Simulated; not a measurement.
```
CELL_PARAMETERS angstrom
      7.00722     0.00000     0.00000
     -3.50361     6.06843     0.00000
      0.00000     0.00000    31.17100
ATOMIC_POSITIONS crystal
  Te 0.33495 0.16760 0.29576
  Te 0.33333 0.66667 0.29773
  Te 0.83240 0.16735 0.29576
  Te 0.83265 0.66505 0.29576
  Mo 0.16106 0.32268 0.35448
  Mo 0.16163 0.83894 0.35448
  Mo 0.66667 0.33333 0.35473
  Mo 0.67732 0.83837 0.35448
  Te 0.33508 0.16465 0.41445
  Te 0.33333 0.66667 0.40828
  Te 0.83535 0.17044 0.41445
  Te 0.82956 0.66492 0.41445
  Ir 0.19209 0.23727 0.49448
  Ir 0.33333 0.66667 0.49120
  Ir 0.47499 0.09460 0.49407
  Ir 0.61962 0.52501 0.49407
  Ir 0.76273 0.95481 0.49448
  Ir 0.90540 0.38038 0.49407
  Ir 0.04519 0.80791 0.49448
  Ir 0.00000 0.00000 0.56600
  Ir 0.14405 0.42819 0.56520
  Ir 0.28415 0.85595 0.56520
  Ir 0.43005 0.28697 0.56582
  Ir 0.57181 0.71585 0.56520
  Ir 0.71303 0.14308 0.56582
  Ir 0.85692 0.56995 0.56582
  Ir 0.95238 0.19048 0.63716
  Ir 0.09524 0.61905 0.63705
  Ir 0.23810 0.04762 0.63716
  Ir 0.38095 0.47619 0.63705
  Ir 0.52381 0.90476 0.63705
  Ir 0.66667 0.33333 0.63731
  Ir 0.80952 0.76190 0.63716
  Ir 0.19048 0.23810 0.70858
  Ir 0.33333 0.66667 0.70831
  Ir 0.47619 0.09524 0.70842
  Ir 0.61905 0.52381 0.70842
  Ir 0.76190 0.95238 0.70858
  Ir 0.90476 0.38095 0.70842
  Ir 0.04762 0.80952 0.70858
```

All values below come from PBE+D3(BJ) (plane waves to 420 eV, PAW). No spin–orbit coupling; the runs are not spin-polarised; with elements this heavy it can move edges by tenths of an eV. Its k-point mesh 6×6×1, Fermi–Dirac width 0.05 eV. A dipole correction is on.

Task: Name the layers and their stacking, and give its binding and band alignment.

Result: Ir-slab (√7×√7) on MoTe2 (2×2), started at antiparallel, shifted by (1/3,2/3) (MoTe2 trigonal-prismatic (1H); layers strained to one cell); the local minimum reached from a spacing of 2.9 Å, and another start can end elsewhere.
```
Item                                                                                                                                                                      Result
----------------------------------------------------------------------------------  --------------------------------------------------------------------------------------------
step of the vacuum level across the stack (top less bottom)                                                                                                             +1.27 eV
interaction energy of the frozen layers                                                                                                                            -112.3 meV/Å²
interaction energy without the D3 term at this geometry                                                                                                             -30.3 meV/Å²
work functions of the lower and upper faces                                                                                                                     4.22 and 5.49 eV
estimate of the barrier from a rigid shift of the sheet's edges                     withheld, since binding this strong or this close can mix the sheet's bands with the metal's
work function of the free Ir-slab face                                                                                                                                   5.50 eV
electron barrier by the Schottky–Mott rule, from the layers frozen as in the stack                                                                                       1.74 eV
```
